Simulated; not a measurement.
Take La2O3 (space group P-3m1, No. 164; a = 3.906 Å, c = 6.040 Å) as the base.

It is then changed as follows: a negative pressure, −2 GPa.

Levels (PAW): PBEsol (420 eV, spin-orbit coupling left out); r2SCAN (500 eV, no spin-orbit coupling); HSE06 (420 eV, scalar-relativistic without spin-orbit coupling).

One geometry, relaxed with PBEsol, under each level:

```csv
level,band gap,lowest conduction level above the VBM at special points,pressure
PBEsol,3.77 eV,K 3.77 eV; M 3.78 eV; H 4.17 eV; Γ 4.20 eV,-2.00 GPa
r2SCAN,(withheld),(withheld),(withheld)
HSE06,5.29 eV,K 5.29 eV; M 5.39 eV; H 5.88 eV; Γ 6.08 eV,–
```

Task: Give the withheld r2SCAN results.

Result: 
- r2SCAN, band gap: 4.23 eV
- r2SCAN, lowest conduction level above the VBM at special points: K 4.23 eV; M 4.29 eV; H 4.65 eV; Γ 4.77 eV
- r2SCAN, pressure: 1.75 GPa

Single points use the geometry relaxed with PBEsol. Their cutoffs differ, which shifts pressures a little. The hybrid gap comes from the SCF mesh plus the semilocal run's edge points and a few special points and is an upper bound. Load acts through the strain it causes; cell and atoms are relaxed under it. No phonon test of stability was made.
